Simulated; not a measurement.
Consider a 16-atom cell of (Mg,Cd)S started in the zinc blende structure, site fractions Mg 0.875, Cd 0.125, short-range order -0.14 among the nearest mixed sites (0 is random, a negative value favours unlike neighbours), space group F-43m at the end, an ordered arrangement that its symmetry holds. Its start:

```
CELL_PARAMETERS angstrom
      0.00000     5.73093     5.73093
      5.73093     0.00000     5.73093
      5.73093     5.73093     0.00000
ATOMIC_POSITIONS crystal
  Mg 0.00000 0.00000 0.00000
  Mg 0.00033 0.00033 0.49967
  Mg 0.00033 0.49967 0.00033
  Mg 0.00033 0.49967 0.49967
  Mg 0.49967 0.00033 0.00033
  Mg 0.49967 0.00033 0.49967
  Mg 0.49967 0.49967 0.00033
  Cd 0.50000 0.50000 0.50000
  S  0.12504 0.12504 0.12504
  S  0.12504 0.12504 0.62489
  S  0.12504 0.62489 0.12504
  S  0.11605 0.62798 0.62798
  S  0.62489 0.12504 0.12504
  S  0.62798 0.11605 0.62798
  S  0.62798 0.62798 0.11605
  S  0.62798 0.62798 0.62798
```

The mixing enthalpy is taken against the end members in the zinc blende type (which need not be the stable form of MgS and CdS), relaxed in the same cell and mesh.

The numbers are results of PBE (plane waves to 420 eV, PAW), not measurements. No spin–orbit coupling; PBE gaps are too small against experiment. Its k-point mesh 4×4×4, Fermi–Dirac width 0.01 eV.

Task: Predict the alloy's volume, bond lengths, mixing enthalpy and gap.

Result: 
| Item | Value |
|---|---|
| volume per atom | 23.48 Å³ |
| Mg–S bonds (within 1.22 times the sum of covalent radii) | 2.470 Å on average, from 2.463 to 2.479 (28) |
| Cd–S bonds (within 1.22 times the sum of covalent radii) | 2.551 Å on average, from 2.551 to 2.551 (4) |
| mixing enthalpy per site of the mixed sublattice | 2 meV |
| departure of the mean lattice parameter from Vegard's line | under 0.15 %, inside the noise of the relaxations |
| PBE gap over the mesh and listed points off it | 2.87 eV |
